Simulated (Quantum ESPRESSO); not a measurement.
Output of a Quantum ESPRESSO run (abridged):

```
     Message from routine setup:
     using ibrav=0 with symmetry is DISCOURAGED, use correct ibrav instead
     G-vector sticks info
     --------------------
     sticks:   dense  smooth     PW     G-vecs:    dense   smooth      PW
     Sum        2139    1067    333                60953    21505    3761

     bravais-lattice index     =            0
     lattice parameter (alat)  =      11.7031  a.u.
     unit-cell volume          =     630.2542 (a.u.)^3
     number of atoms/cell      =            6
     number of atomic types    =            2
     number of electrons       =        92.00
     number of Kohn-Sham states=           55
     kinetic-energy cutoff     =      40.0000  Ry
     charge density cutoff     =     320.0000  Ry
     scf convergence threshold =      1.0E-11
     mixing beta               =       0.3000
     number of iterations used =            8  plain     mixing
     Exchange-correlation= SLA  PW   PSX  PSC
                           (   1   4  10   8   0   0   0)

     crystal axes: (cart. coord. in units of alat)
               a(1) = (   0.322485  -0.946575   0.000000 )
               a(2) = (   0.322485   0.946575   0.000000 )
               a(3) = (   0.000000   0.000000   0.644048 )

     reciprocal axes: (cart. coord. in units 2 pi/alat)
               b(1) = (  1.550459 -0.528220  0.000000 )
               b(2) = (  1.550459  0.528220 -0.000000 )
               b(3) = ( -0.000000  0.000000  1.552679 )

     ./hf_pbesol_v1.uspp.F.UPF
     Pseudo is Ultrasoft + core correction, Zval = 12.0
     Using radial grid of  921 points,  8 beta functions with:
     Q(r) pseudized with  6 coefficients,  rinner =    1.200   1.200   1.200
                                                       1.200   1.200   1.200
                                                       1.200

     ./pd_pbesol_v1.4.uspp.F.UPF
     Pseudo is Ultrasoft + core correction, Zval = 16.0
     Using radial grid of  887 points,  6 beta functions with:
     Q(r) pseudized with  8 coefficients,  rinner =    1.130   1.130   1.130
                                                       1.130   1.130

     atomic species   valence    mass     pseudopotential
     Hf               12.00   178.49000     Hf( 1.00)
     Pd               16.00   106.42000     Pd( 1.00)

      8 Sym. Ops., with inversion, found

   Cartesian axes

     site n.     atom                  positions (alat units)
         1        Hf     tau(   1) = (   0.0000000   0.0000000   0.0000000  )
         2        Pd     tau(   2) = (   0.3224851   0.3093784   0.0000000  )
         3        Pd     tau(   3) = (   0.3224851  -0.3093784   0.0000000  )
         4        Pd     tau(   4) = (   0.3224851   0.0000000   0.3220241  )
         5        Pd     tau(   5) = (   0.3224851  -0.6326336   0.3220241  )
         6        Pd     tau(   6) = (   0.3224851   0.6326336   0.3220241  )

     number of k points=    27  Marzari-Vanderbilt smearing, width (Ry)=  0.0100
                       cart. coord. in units 2pi/alat
        k(    1) = (   0.0000000   0.0000000   0.0000000), wk =   0.0160000
        k(    2) = (   0.0000000   0.0000000   0.3105358), wk =   0.0320000
        k(    3) = (   0.0000000   0.0000000   0.6210715), wk =   0.0320000
   [... 24 lines left out ...]

     Dense  grid:    60953 G-vectors     FFT dimensions: (  72,  72,  45)

     Smooth grid:    21505 G-vectors     FFT dimensions: (  48,  48,  32)

     Initial potential from superposition of free atoms

     starting charge      87.5000, renormalised to      92.0000

     negative rho (up, down):  4.954E-01 0.000E+00

     Self-consistent Calculation

     iteration #  1     ecut=    40.00 Ry     beta= 0.30
     Davidson diagonalization with overlap
     ethr =  1.00E-02,  avg # of iterations =  2.0

     negative rho (up, down):  4.850E-01 0.000E+00

     total energy              =   -1141.49922548 Ry
     estimated scf accuracy    <      35.09450339 Ry

     iteration #  2     ecut=    40.00 Ry     beta= 0.30
     Davidson diagonalization with overlap
     ethr =  1.00E-02,  avg # of iterations =  4.1

     negative rho (up, down):  4.865E-01 0.000E+00

     total energy              =   -1148.15416395 Ry
     estimated scf accuracy    <      30.43610903 Ry

     iteration #  3     ecut=    40.00 Ry     beta= 0.30
     Davidson diagonalization with overlap
     ethr =  1.00E-02,  avg # of iterations =  2.4

     negative rho (up, down):  4.871E-01 0.000E+00

     total energy              =   -1152.09667813 Ry
     estimated scf accuracy    <       3.11212019 Ry

   [... 14 blocks of this kind left out ...]

     iteration # 18     ecut=    40.00 Ry     beta= 0.30
     Davidson diagonalization with overlap
     ethr =  1.00E-13,  avg # of iterations =  1.7

     negative rho (up, down):  4.941E-01 0.000E+00

     total energy              =   -1152.01780672 Ry
     estimated scf accuracy    <          1.2E-11 Ry

     iteration # 19     ecut=    40.00 Ry     beta= 0.30
     Davidson diagonalization with overlap
     ethr =  1.00E-13,  avg # of iterations =  1.0

     negative rho (up, down):  4.941E-01 0.000E+00

     End of self-consistent calculation

          k = 0.0000 0.0000 0.0000 (  2687 PWs)   bands (ev):

   -43.7713 -31.9084 -31.8991 -31.7180 -31.6293 -31.5970 -31.5884 -31.5249
   -31.5239 -31.5171 -31.5123 -31.4492 -31.4108 -31.4028 -31.3564 -31.3333
   -12.4260 -12.4180 -12.3996  10.8222  12.9235  13.3356  13.3580  13.5456
    13.6515  13.7903  13.8593  13.8950  14.0554  14.1290  15.4823  15.6360
    15.6882  16.0704  16.5176  16.9900  17.1074  17.1283  17.2772  17.2941
    17.5801  17.7120  17.8077  17.9120  17.9624  18.3525  18.3544  20.2995
    20.9185  21.3191  21.8538  22.0327  23.0351  24.6267  26.4141

          k = 0.0000 0.0000 0.3105 (  2691 PWs)   bands (ev):

   -43.7712 -31.9106 -31.8984 -31.7217 -31.6205 -31.5850 -31.5840 -31.5432
   -31.5172 -31.5040 -31.4942 -31.4555 -31.4161 -31.4058 -31.3762 -31.3422
   -12.4424 -12.4204 -12.3984  11.3148  13.1316  13.5282  13.6870  13.7762
    13.8284  13.8802  14.0147  14.0983  14.3955  14.4367  15.2592  15.7358
    15.7748  16.0710  16.1068  16.2956  16.5860  16.7784  17.0043  17.1107
    17.2757  17.4530  17.5196  17.8391  17.9689  18.6931  18.8177  19.2821
    20.8103  21.1924  21.6984  21.8370  22.2103  26.0425  26.2971

   [... 25 blocks of this kind left out ...]

     the Fermi energy is    18.4070 ev

!    total energy              =   -1152.01780672 Ry
     estimated scf accuracy    <          3.4E-12 Ry
     smearing contrib. (-TS)   =       0.00022599 Ry
     internal energy E=F+TS    =   -1152.01803271 Ry

     The total energy is F=E-TS. E is the sum of the following terms:
     one-electron contribution =    -253.23769326 Ry
     hartree contribution      =     199.76879300 Ry
     xc contribution           =    -231.11684716 Ry
     ewald contribution        =    -867.43228530 Ry

     convergence has been achieved in  19 iterations

     negative rho (up, down):  4.941E-01 0.000E+00

     Forces acting on atoms (cartesian axes, Ry/au):

     atom    1 type  1   force =     0.00000000    0.00000000    0.00000000
     atom    2 type  2   force =     0.00000000    0.00277695   -0.00000000
     atom    3 type  2   force =     0.00000000   -0.00277695   -0.00000000
     atom    4 type  2   force =     0.00000000    0.00000000    0.00000000
     atom    5 type  2   force =     0.00000000    0.00272780    0.00000000
     atom    6 type  2   force =     0.00000000   -0.00272780    0.00000000

     Total force =     0.005505     Total SCF correction =     0.000004

     negative rho (up, down):  4.941E-01 0.000E+00
          total   stress  (Ry/bohr**3)                   (kbar)     P=      -39.86
  -0.00026652   0.00000000   0.00000000          -39.21        0.00        0.00
   0.00000000  -0.00027808   0.00000000            0.00      -40.91        0.00
   0.00000000   0.00000000  -0.00026830            0.00        0.00      -39.47

   JOB DONE.
```

### Question
Reconstruct the input of this run.

### Answer
Other spellings and defaults could give the same log, and not every line can be read from it. The input that was run (DFT, PBEsol, plane waves, GBRV 1.5 ultrasoft (PBESOL) pseudopotentials):

```fortran
&control
 calculation = 'scf',
 prefix = 'pwscf',
 outdir = './work',
 pseudo_dir = './',
 tprnfor = .true.,
 tstress = .true.,
/
&system
 ibrav = 0,
 nat = 6,
 ntyp = 2,
 ecutwfc = 40,
 ecutrho = 320,
 occupations = 'smearing',
 smearing = 'marzari-vanderbilt',
 degauss = 0.0099958,
/
&electrons
 conv_thr = 1.0e-11,
 mixing_beta = 0.3,
/
ATOMIC_SPECIES
Hf   178.4900  hf_pbesol_v1.uspp.F.UPF
Pd   106.4200  pd_pbesol_v1.4.uspp.F.UPF
ATOMIC_POSITIONS crystal
Hf    0.0000000000    0.0000000000    0.0000000000
Pd    0.3365800000    0.6634200000    0.0000000000
Pd    0.6634200000    0.3365800000    0.0000000000
Pd    0.5000000000    0.5000000000    0.5000000000
Pd    0.8341700000    0.1658300000    0.5000000000
Pd    0.1658300000    0.8341700000    0.5000000000
K_POINTS automatic
5 5 5  0 0 0
CELL_PARAMETERS angstrom
   1.9971550000    -5.8621500000     0.0000000000
   1.9971550000     5.8621500000     0.0000000000
   0.0000000000     0.0000000000     3.9886000000
```

The starting cell comes from a database of computed structures (which also holds hypothetical and non-ambient phases and stackings), without a prior relaxation at this level. Spin polarisation is off. With a pressure of about -4 GPa the cell is away from its equilibrium volume at this level.
